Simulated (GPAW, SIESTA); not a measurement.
A SIESTA input for a self-consistent single point of MoTe2 (P1, 6 atoms in the cell) (DFT, GGA PBEsol, numerical atomic orbitals TZP, PseudoDojo PBEsol standard norm-conserving potentials (rewritten from UPF to PSML)):

```
# files in the folder: Te.psml Mo.psml (PseudoDojo PBEsol standard)
SystemName  MoTe2
SystemLabel siesta

NumberOfAtoms                6
NumberOfSpecies              2
%block ChemicalSpeciesLabel
  1 52 Te
  2 42 Mo
%endblock ChemicalSpeciesLabel
LatticeConstant              1.0 Bohr
%block LatticeVectors
     3.325917979   -5.760658126    0.000000000
     3.325917979    5.760658126    0.000000000
     0.000000000    0.000000000   26.380576700
%endblock LatticeVectors
AtomicCoordinatesFormat      Ang
%block AtomicCoordinatesAndAtomicSpecies
     1.730750560    0.926505996   12.251631040  1
     1.829106400   -0.996534047    5.357163960  1
     1.771242880   -1.032124222    1.727982760  1
     1.678494400    0.997927170    8.677424320  1
     1.709875200    0.994555630    3.466575120  2
     1.840532320   -0.890333575   10.399236760  2
%endblock AtomicCoordinatesAndAtomicSpecies

XC.functional                GGA
XC.authors                   PBEsol
PAO.BasisSize                TZP
PAO.EnergyShift              0.005 Ry
MeshCutoff                   300 Ry
%block kgrid.MonkhorstPack
    5   0   0  0.0
    0   5   0  0.0
    0   0   1  0.0
%endblock kgrid.MonkhorstPack
OccupationFunction           FD
ElectronicTemperature        10.0 meV

MaxSCFIterations             150
SCF.Mixer.Method             Broyden
SCF.Mixer.Weight             0.1
SCF.Mixer.History            6
SCF.DM.Tolerance             1.0E-05
Diag.ParallelOverK           true
WriteForces                  true
Charge.Mulliken              end
```

### Question
Translate this input to GPAW.

### Answer
One input that does it (others would too):

```python
from ase import Atoms
from ase.units import GPa
from gpaw import GPAW

atoms = Atoms(['Te', 'Te', 'Te', 'Te', 'Mo', 'Mo'],
              cell=[[1.760000, -3.048409, 0.000000],
                    [1.760000, 3.048409, 0.000000],
                    [0.000000, 0.000000, 13.960000]],
              positions=[[1.730751, 0.926506, 12.251631],
                         [1.829106, -0.996534, 5.357164],
                         [1.771243, -1.032124, 1.727983],
                         [1.678494, 0.997927, 8.677424],
                         [1.709875, 0.994556, 3.466575],
                         [1.840532, -0.890334, 10.399237]],
              pbc=True)

calc = GPAW(mode={'name': 'pw', 'ecut': 600},
            xc='PBEsol',
            kpts=(5, 5, 1),
            occupations={'name': 'fermi-dirac', 'width': 0.01},
            nbands=-6,
            convergence={'density': 1e-05, 'energy': 1e-05, 'bands': -4},
            symmetry={'symmorphic': False, 'tolerance': 0.0005},
            maxiter=120,
            txt='-')

atoms.calc = calc

energy = atoms.get_potential_energy()
print('Energy (eV):', round(energy, 6))
forces = atoms.get_forces()
print('Forces (eV/Ang):')
print(forces.round(5))
stress = atoms.get_stress()
print('Stress (GPa, Voigt):', (stress / GPa).round(4))
```

Basis settings and potentials, where a program has them, do not carry over. This input uses DFT PBEsol, plane waves, GPAW PAW datasets PBEsol (made by gpaw-setup).

The starting cell has typed, rounded lattice constants, without a prior relaxation at this level. Its atoms were displaced at random from the sites of space group no. 194.
